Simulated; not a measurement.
Start of a relaxation of (GaP)7/(InP)1 zinc blende (001) superlattice on GaP:

```
CELL_PARAMETERS angstrom
      3.89389     0.00000     0.00000
      0.00000     3.89389     0.00000
      0.00000     0.00000    22.40179
ATOMIC_POSITIONS crystal
  Ga 0.00000 0.00000 0.00000
  P  0.50000 0.00000 0.06143
  Ga 0.50000 0.50000 0.12287
  P  0.00000 0.50000 0.18430
  Ga 0.00000 0.00000 0.24574
  P  0.50000 0.00000 0.30717
  Ga 0.50000 0.50000 0.36860
  P  0.00000 0.50000 0.43004
  Ga 0.00000 0.00000 0.49147
  P  0.50000 0.00000 0.55290
  Ga 0.50000 0.50000 0.61434
  P  0.00000 0.50000 0.67577
  Ga 0.00000 0.00000 0.73721
  P  0.50000 0.00000 0.79864
  In 0.50000 0.50000 0.86860
  P  0.00000 0.50000 0.93857
```

All values below come from PBE (plane waves to 420 eV, PAW). Spin–orbit coupling is left out. Its k-point mesh 6×6×1, Fermi–Dirac width 0.01 eV.

Held fixed: cell quantities a, b, angles; free forces relaxed under 0.02 eV/Å.

### Question
What does it relax into, and how much energy is released?

### Answer
The energy falls by 0.018 eV, and the end has space group P-4m2, which the start had and the run cannot lower.

```
CELL_PARAMETERS angstrom
      3.89389     0.00000     0.00000
      0.00000     3.89389     0.00000
      0.00000     0.00000    22.46255
ATOMIC_POSITIONS crystal
  Ga 0.00000 0.00000 0.00113
  P  0.50000 0.00000 0.06245
  Ga 0.50000 0.50000 0.12369
  P  0.00000 0.50000 0.18493
  Ga 0.00000 0.00000 0.24615
  P  0.50000 0.00000 0.30738
  Ga 0.50000 0.50000 0.36860
  P  0.00000 0.50000 0.42983
  Ga 0.00000 0.00000 0.49105
  P  0.50000 0.00000 0.55227
  Ga 0.50000 0.50000 0.61351
  P  0.00000 0.50000 0.67476
  Ga 0.00000 0.00000 0.73608
  P  0.50000 0.00000 0.79668
  In 0.50000 0.50000 0.86860
  P  0.00000 0.50000 0.94052
```
